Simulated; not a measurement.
Consider a (001) superlattice of 1 double layers of MgTe and 3 of CdTe (both in the zinc blende type), in-plane lattice that of MgTe; the cell holds Mg1Te4Cd3 (MgTe held in this type, which need not be the stable form).

These are PBE (plane waves to 420 eV, PAW) values and carry that method's errors. Scalar-relativistic, without spin–orbit coupling; with elements this heavy it can move edges by tenths of an eV. Its k-point mesh 5×5×2, Fermi–Dirac width 0.01 eV.

Q: Predict its period and gap.

A: 
| Property | Result |
|---|---|
| period | 13.37 Å |
| in-plane lattice vector | 4.603 Å |
| strain of bulk CdTe held on this lattice, in plane and along the normal | -1.63 %, then +2.11 % |
| PBE gap of the superlattice over the mesh and listed points off it | 0.96 eV |
